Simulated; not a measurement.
## SbTeI (C2/m, No. 12; cell taken from a computed entry)

These are HSE06 (PAW) values and carry that method's errors.

Numerical settings: plane-wave cutoff 460 eV, 6×6×4 k mesh (along the axes of the cell as run), Fermi–Dirac smearing 0.01 eV, scalar-relativistic PAW data made under PBE.

Cell (relaxed with PBEsol):

```cif
data_I4Sb4Te4
_chemical_formula_sum 'Sb4 Te4 I4'
_space_group_name_H-M_alt 'C2/m'
_space_group_IT_number 12
_space_group_name_Hall '-C 2y'
_cell_length_a 13.76557
_cell_length_b 4.20593
_cell_length_c 9.16304
_cell_angle_alpha 90.000
_cell_angle_beta 128.963
_cell_angle_gamma 90.000
loop_
_space_group_symop_operation_xyz
  'x, y, z'
  '-x, -y, -z'
  '-x, y, -z'
  'x, -y, z'
  'x+1/2, y+1/2, z'
  '-x+1/2, -y+1/2, -z'
  '-x+1/2, y+1/2, -z'
  'x+1/2, -y+1/2, z'
loop_
_atom_site_label
_atom_site_type_symbol
_atom_site_symmetry_multiplicity
_atom_site_Wyckoff_symbol
_atom_site_fract_x
_atom_site_fract_y
_atom_site_fract_z
_atom_site_occupancy
Sb1 Sb 4 i 0.13239 0.00000 0.74993 1
Te1 Te 4 i 0.17478 0.00000 0.09666 1
I1 I 4 i 0.08024 0.50000 0.36621 1
```
(The calculation used a cell of 6 atoms; values per cell refer to that cell.)

```yaml
band_gap: 1.16 eV
smallest_direct_gap_on_the_k_points_sampled: 1.59 eV
direct gap at Γ: 2.40 eV
```

Note: cell and atoms aren't relaxed at this level (largest force component 0.22 eV/Å, pressure 0.9 GPa); this cell isn't known to be the ambient phase, and symmetry holds it in the calculation.

Spin–orbit coupling is not included; with these elements it can move the gap by several tenths of an eV or more.
